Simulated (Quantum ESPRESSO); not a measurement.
**Short convergence ladders for GaSb (R3m, 2 atoms in the cell)**

```xyz
2
Lattice="0.0000 3.0652 3.0652 3.0652 0.0000 3.0652 3.0652 3.0652 0.0000" Properties=species:S:1:pos:R:3 pbc="T T T"
Ga     0.0289     0.0289     0.0289
Sb     1.5326     1.5326     1.5326
```

Base method: PBEsol, PseudoDojo standard norm-conserving (PBESOL) pseudopotentials (plane waves; Quantum ESPRESSO 7.5).

Base settings: ecutwfc = 80 Ry; occupations = smearing; smearing = fd; degauss = 0.00147 Ry; potentials = {Ga: Ga.upf, Sb: Sb.upf}; K_POINTS = automatic 3 3 3 0 0 0; conv_thr = 1e-10 Ry; mixing_beta = 0.3.

The count of work is k-points × plane waves × bands × iterations; it is no time. Core times come from one kind of shared machine, to one figure; runs under 30 s give none.

**The cutoff for other potential files**

Level: DFT, PBEsol, plane waves, PSlibrary PAW (PBE) pseudopotentials.

In this ladder: pseudopotentials = {Ga: Ga.pbe-dn-kjpaw_psl.1.0.0.UPF, Sb: Sb.pbe-n-kjpaw_psl.1.0.0.UPF}; input_dft = pbesol. Moved along: ecutrho.

The second cell is the first with its lattice scaled by 0.98.

The mesh stays at the base's, so the ladder's end is converged at best in this setting alone.

Only quantities that move along the ladder and can be compared are tabulated.

```tsv
ecutwfc	free energy less the last step's (meV/atom)	energy of the compressed cell less the first (meV/atom)	pressure (GPa)	largest difference of a force vector from the last step's (eV/Å)	count of work / last	core time / last (rough)
32 Ry	163.97	55.62	2.30	0.019	0.072	–
38 Ry	94.25	39.70	1.01	0.010	0.19	0.2
49 Ry	9.82	31.56	1.88	0.001	0.21	0.2
60 Ry	6.57	30.96	1.94	0.001	0.35	0.4
70 Ry	2.19	30.30	1.92	0.000	0.54	0.5
84 Ry	1.02	30.25	1.99	0.000	0.44	0.6
105 Ry	0.24	30.16	1.98	0.000	0.61	0.7
140 Ry	0.00	30.14	1.98	0.000	1.0	1
```

Coarsest ecutwfc that holds the energy of the compressed cell less the first within 1 meV/atom of the last step, with all finer ones: 60 Ry, at 0.35 of the last step's count of work and about 0.4 of the last step's time; the step before is off by 1.4 meV/atom.

Coarsest ecutwfc that holds the forces within 0.005 eV/Å of the last step, with all finer ones: 49 Ry, at 0.21 of the last step's count of work and about 0.2 of the last step's time; the step before is off by 0.010 eV/Å.

Coarsest ecutwfc that holds the pressure within 0.2 GPa of the last step, with all finer ones: 49 Ry, at 0.21 of the last step's count of work and about 0.2 of the last step's time; the step before is off by 0.97 GPa.

The energy difference between the two cells stays within 1 meV/atom of the last step's from 60 Ry on, the total only from 105 Ry on: much of the error is common to both cells and cancels.

**The relaxed cell against the cutoff**

On GaSb (F-43m, 2 atoms in the cell): atoms on their sites.

In this ladder: calculation = vc-relax; tprnfor = default; tstress = default.

The mesh stays at the base's, so the ladder's end is converged at best in this setting alone.

Only quantities that move along the ladder and can be compared are tabulated.

| ecutwfc | relaxed volume (Å³/atom) | relaxation steps | core time / last (rough) |
|---|---|---|---|
| 40 Ry | 16.802 | 5 | – |
| 48 Ry | 20.378 | 5 | – |
| 56 Ry | 23.686 | 5 | – |
| 68 Ry | 27.593 | 4 | 0.3 |
| 80 Ry | 29.779 | 4 | 0.3 |
| 96 Ry | 29.877 | 4 | 0.4 |
| 120 Ry | 29.870 | 4 | 0.5 |
| 160 Ry | 29.874 | 4 | 1 |

Coarsest ecutwfc that holds the relaxed volume within 0.03 Å³/atom of the last step, with all finer ones: 96 Ry, at about 0.4 of the last step's time; the step before is off by 0.095 Å³/atom.

At the lowest cutoff the cell relaxes to a volume 44 % smaller than at the highest. This is an artefact of the basis: the set of plane waves is kept fixed while the cell changes, and at low cutoffs the spurious (Pulay) stress of the incomplete basis shrinks the cell.

On the base run: the starting cell has typed, rounded lattice constants, without a prior relaxation at this level. Its lattice was rescaled by up to half a per cent. One atom was moved a little off its site on purpose. The run gives no clean gap (levels at the Fermi energy touch, overlap or are partly filled at this smearing), which alone does not show that the compound is a metal. Without a gap this mesh is coarse (it stands for a supercell whose shortest vector is 13 Å).
